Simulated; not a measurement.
The parent structure is ZnInGaO4 (space group R3m, No. 160).

```xyz
7
Lattice="1.6780 0.9688 8.7038 -1.6780 0.9688 8.7038 0.0000 -1.9376 8.7038" Properties=species:S:1:pos:R:3 pbc="T T T"
In     0.0000     0.0000    26.0311
Ga     0.0000     0.0000     5.5604
Zn     0.0000     0.0000    20.3982
O      0.0000     0.0000     3.5637
O      0.0000     0.0000    22.9510
O      0.0000     0.0000     7.5401
O      0.0000     0.0000    18.4015
```

Cartesian axes are those of the cell as printed.

Calculations: DFT with PBE, PAW potentials and a 420 eV plane-wave cutoff, scalar-relativistic without spin-orbit coupling.

Base values:

The valence-band top at Γ is 0.00, 0.00, -0.48 eV. The shortest interatomic distance comes out as 193.8 pm.

It is then changed as follows: the cell is stretched by 1.69 % along y with no lateral relaxation, atoms relaxed at fixed cell.

### Question
Predict the new valence-band top at Γ.

### Answer
The valence-band top at Γ (three highest levels, from the VBM) changes from 0.00, 0.00, -0.48 eV to 0.00, -0.05, -0.47 eV.

### Question
What does the calculation give for the shortest interatomic distance after the change?

### Answer
The shortest interatomic distance rises by 1.38 pm, from 193.8 pm to 195.1 pm.

### Question
How does this affect the stress?

### Answer
The stress (xx, yy, zz, yz, xz, xy; compression positive) amounts to (-1.92, -3.78, -1.82, -0.17, 0.00, 0.00) GPa.

The levels and masses belong to the bands next to the band gap. The cells carry an imposed strain or load. Stability against distortions was not tested.
